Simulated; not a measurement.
GaN under load (space group P6_3mc), PBE with spin-orbit coupling, rigid bands. Condition of this run: hydrostatic pressure of -8 GPa (compression positive) (the target of the relaxation). Band gap 1.62 eV, N_c = 1.57e18 cm⁻³ and N_v = 9.42e19 cm⁻³ at 300 K, conductivity masses along y (a = (3.23, 0.00, 0.00) Å; b = (-1.62, 2.80, 0.00) Å; c = (0.00, 0.00, 5.27) Å) of 0.165 mₑ (electrons) and 1.54 mₑ (holes). Take k_BT = 0.02585 eV.

What thermal injection velocity √(2k_BT/πm) limits a ballistic channel along the direction named?

1.32e7 cm/s for electrons and 4.34e6 cm/s for holes, a ratio of √(m_h/m_e) = 3.06, for dilute carriers.

Find the intrinsic carrier density and the intrinsic Fermi level.

n_i = √(N_c N_v) exp(−E_g/2k_BT) = 1.22e19 × exp(−31.33) = 3.0e5 cm⁻³. The level lies (k_BT/2) ln(N_v/N_c) = 53 meV from mid-gap (positive towards the conduction band). Each 0.1 eV added to the gap lowers n_i by a factor of 6.9.

A film of it is 3 nm thick, with its normal along the direction named. Estimate the confinement energies in an infinite well.

ħ²π²/(2m t²) = 0.376 eV·nm²/(m/mₑ × t²) gives 253 meV for electrons and 27.1 meV for holes, so the gap would widen to about 1.90 eV. Finite barriers and nonparabolic bands lower this, and with several valleys or bands the heaviest mass along the normal sets the lowest level, not this average.

Rigid bands with the computed gap, which PBE strongly underestimates in GaN, so the real n_i is many orders of magnitude lower; masses take one relaxation time for all states. Geometry: cell and atoms relaxed with PBEsol.
